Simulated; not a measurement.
**KF under a change: pressure 5 GPa**

Base system: KF in the rock salt structure (space group Fm-3m, No. 225; a = 5.4207 Å).

Now apply this change: cell and atoms relaxed at a pressure of 5 GPa.

The values are results of PBE, without spin-orbit coupling, not measurements. k-mesh 11×11×11 (Γ-centred); smearing 0.05 eV (Fermi–Dirac).

```csv
quantity,base,changed,shift
volume per atom,19.91 Å³,17.54 Å³,-2.37 Å³
lattice parameter a,5.421 Å,5.196 Å,-0.2243 Å
shortest interatomic distance,2.710 Å,2.598 Å,-0.112 Å
enthalpy H = E + PV relative to the base's energy,–,+0.58 eV/atom,–
band gap,5.96 eV,6.65 eV,+0.69 eV
gap character,direct at Γ,direct at Γ,–
width of the top valence band,0.31 eV,0.42 eV,+0.11 eV
electron mass,0.55 mₑ (at Γ),0.53 mₑ (at Γ),–
```

Final structure:

```
CELL_PARAMETERS angstrom
      0.00000     2.59820     2.59820
      2.59820     0.00000     2.59820
      2.59820     2.59820     0.00000
ATOMIC_POSITIONS crystal
  K  0.00000 0.00000 0.00000
  F  0.50000 0.50000 0.50000
```

Load acts through the strain it causes; cell and atoms are relaxed under it. Effective masses come from finite differences of ±0.01 Å⁻¹. Whether these cells are dynamically stable was not tested. Competing high-pressure phases were not computed.
